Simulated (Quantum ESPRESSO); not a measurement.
Worked example: self-consistent single point of Yb (Fm-3m, 1 atom in the cell) in Quantum ESPRESSO

Method: PBE, SSSP 1.1.2 efficiency (PBE) pseudopotentials (plane waves; Quantum ESPRESSO).

Input:

```fortran
&CONTROL
  calculation = 'scf',
  prefix = 'run',
  outdir = './tmp',
  pseudo_dir = './',
  tprnfor = .true.,
  tstress = .true.,
/
&SYSTEM
  ibrav = 2,
  celldm(1) = 10.3490775626,
  nat = 1,
  ntyp = 1,
  ecutwfc = 50,
  ecutrho = 400,
  occupations = 'smearing',
  smearing = 'fermi-dirac',
  degauss = 0.0073499,
/
&ELECTRONS
  conv_thr = 1e-10,
  mixing_beta = 0.3,
/
ATOMIC_SPECIES
Yb   173.0540  Yb.GGA-PBE-paw-v1.0.UPF
ATOMIC_POSITIONS {angstrom}
Yb    0.0000000000    0.0000000000    0.0000000000
K_POINTS {automatic}
8 8 8  0 0 0
```

Output, abridged:

```
     G-vector sticks info
     --------------------
     sticks:   dense  smooth     PW     G-vecs:    dense   smooth      PW
     Sum        1483     745    223                37461    13323    2229

     bravais-lattice index     =            2
     lattice parameter (alat)  =      10.3491  a.u.
     unit-cell volume          =     277.1054 (a.u.)^3
     number of atoms/cell      =            1
     number of atomic types    =            1
     number of electrons       =        24.00
     number of Kohn-Sham states=           16
     kinetic-energy cutoff     =      50.0000  Ry
     charge density cutoff     =     400.0000  Ry
     scf convergence threshold =      1.0E-10
     mixing beta               =       0.3000
     number of iterations used =            8  plain     mixing
     Exchange-correlation= SLA PW PBX PBC
                           (   1   4   3   4   0   0   0)

     crystal axes: (cart. coord. in units of alat)
               a(1) = (  -0.500000   0.000000   0.500000 )
               a(2) = (   0.000000   0.500000   0.500000 )
               a(3) = (  -0.500000   0.500000   0.000000 )

     reciprocal axes: (cart. coord. in units 2 pi/alat)
               b(1) = ( -1.000000 -1.000000  1.000000 )
               b(2) = (  1.000000  1.000000  1.000000 )
               b(3) = ( -1.000000  1.000000 -1.000000 )

     ./Yb.GGA-PBE-paw-v1.0.UPF
     Pseudo is Projector augmented-wave + core cor, Zval = 24.0
     Shape of augmentation charge: BESSEL
     Using radial grid of 1117 points,  8 beta functions with:
     Q(r) pseudized with 0 coefficients

     atomic species   valence    mass     pseudopotential
     Yb               24.00   173.05400     Yb( 1.00)

     48 Sym. Ops., with inversion, found

   Cartesian axes

     site n.     atom                  positions (alat units)
         1        Yb     tau(   1) = (   0.0000000   0.0000000   0.0000000  )

     number of k points=    29  Fermi-Dirac smearing, width (Ry)=  0.0073
                       cart. coord. in units 2pi/alat
        k(    1) = (   0.0000000   0.0000000   0.0000000), wk =   0.0039062
        k(    2) = (  -0.1250000   0.1250000  -0.1250000), wk =   0.0312500
        k(    3) = (  -0.2500000   0.2500000  -0.2500000), wk =   0.0312500
   [... 26 lines left out ...]

     Dense  grid:    37461 G-vectors     FFT dimensions: (  48,  48,  48)

     Smooth grid:    13323 G-vectors     FFT dimensions: (  36,  36,  36)

     Initial potential from superposition of free atoms

     starting charge      23.9960, renormalised to      24.0000

     Self-consistent Calculation

     iteration #  1     ecut=    50.00 Ry     beta= 0.30
     Davidson diagonalization with overlap
     ethr =  1.00E-02,  avg # of iterations =  2.4

     total energy              =   -1010.94313817 Ry
     estimated scf accuracy    <       0.33457949 Ry

     iteration #  2     ecut=    50.00 Ry     beta= 0.30
     Davidson diagonalization with overlap
     ethr =  1.39E-03,  avg # of iterations =  3.2

     total energy              =   -1010.61063350 Ry
     estimated scf accuracy    <       2.25594617 Ry

     iteration #  3     ecut=    50.00 Ry     beta= 0.30
     Davidson diagonalization with overlap
     ethr =  1.39E-03,  avg # of iterations =  2.1

     total energy              =   -1011.10637871 Ry
     estimated scf accuracy    <       0.15559527 Ry

   [... 29 blocks of this kind left out ...]

     iteration # 33     ecut=    50.00 Ry     beta= 0.30
     Davidson diagonalization with overlap
     ethr =  3.29E-12,  avg # of iterations =  1.0

     total energy              =   -1011.10394109 Ry
     estimated scf accuracy    <          1.0E-10 Ry

     iteration # 34     ecut=    50.00 Ry     beta= 0.30
     Davidson diagonalization with overlap
     ethr =  4.33E-13,  avg # of iterations =  1.9

     End of self-consistent calculation

          k = 0.0000 0.0000 0.0000 (  1639 PWs)   bands (ev):

   -42.5614 -14.7451 -14.7451 -14.7451   4.7642   9.0953   9.1662   9.1662
     9.1662   9.2422   9.2422   9.2422  12.2895  12.2895  12.2895  14.1084

          k =-0.1250 0.1250-0.1250 (  1669 PWs)   bands (ev):

   -42.5602 -14.7760 -14.7493 -14.7493   5.0780   9.0994   9.1615   9.1730
     9.1730   9.2274   9.2274   9.2426  11.8899  12.4319  12.4319  13.9592

   [... 27 blocks of this kind left out ...]

     the Fermi energy is     9.6727 ev

!    total energy              =   -1011.10394109 Ry
     estimated scf accuracy    <          2.0E-11 Ry
     smearing contrib. (-TS)   =      -0.00766013 Ry
     internal energy E=F+TS    =   -1011.09628096 Ry

     The total energy is F=E-TS. E is the sum of the following terms:
     one-electron contribution =    -415.84057496 Ry
     hartree contribution      =     182.10440676 Ry
     xc contribution           =     -38.04128905 Ry
     ewald contribution        =    -255.18028430 Ry
     one-center paw contrib.   =    -484.13853942 Ry

     convergence has been achieved in  34 iterations

     Forces acting on atoms (cartesian axes, Ry/au):

     atom    1 type  1   force =     0.00000000    0.00000000    0.00000000

     Total force =     0.000000     Total SCF correction =     0.000000

          total   stress  (Ry/bohr**3)                   (kbar)     P=      -27.12
  -0.00018436  -0.00000000   0.00000000          -27.12       -0.00        0.00
  -0.00000000  -0.00018436   0.00000000           -0.00      -27.12        0.00
   0.00000000   0.00000000  -0.00018436            0.00        0.00      -27.12

   JOB DONE.
```

The run converged in 34 iterations.

The starting cell comes from a database of computed structures (which also holds hypothetical and non-ambient phases and stackings), without a prior relaxation at this level. Its lattice was rescaled by a random factor within 2.5 % of one. Spin polarisation is off.

Cost on one core of a shared machine: roughly 2 min.
